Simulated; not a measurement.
NiAs-type CoSb, treated with r²SCAN-D4 (PAW).

Settings: plane-wave cutoff 560 eV, 18×18×12 k mesh (along the axes of the cell as run), Fermi–Dirac smearing 0.05 eV, no spin polarisation, scalar-relativistic PAW data made under PBE.

Energies at three volumes about the minimum:

```
V (Å³/atom)  E − E_lowest (meV/atom)
-----------  -----------------------
16.025                          3.16
16.352                          0.00
16.679                          2.94
```

Question: Fit a parabola by hand: where is the minimum, and what is the bulk modulus?

Answer: Slopes: (0.00 − 3.16)/(16.352 − 16.025) = -9.664 and (2.94 − 0.00)/(16.679 − 16.352) = 8.991 meV/Å³. Curvature E″ = 2 × (8.991 − (-9.664))/(16.679 − 16.025) = 57.049 meV/Å⁶. From the middle of the first interval, the slope vanishes at V0 = 16.1885 − (-9.664)/57.049 = 16.358 Å³/atom. B = V0 E″ = 16.358 × 57.049 meV/Å³ × 0.1602 GPa per meV/Å³ = 150 GPa. The full Birch–Murnaghan fit to all volumes gives V0 = 16.351 Å³/atom and B0 = 149 GPa.

Shape and atoms are relaxed at each volume.

Note: the bulk modulus comes from volumes at which shape and atoms were relaxed.
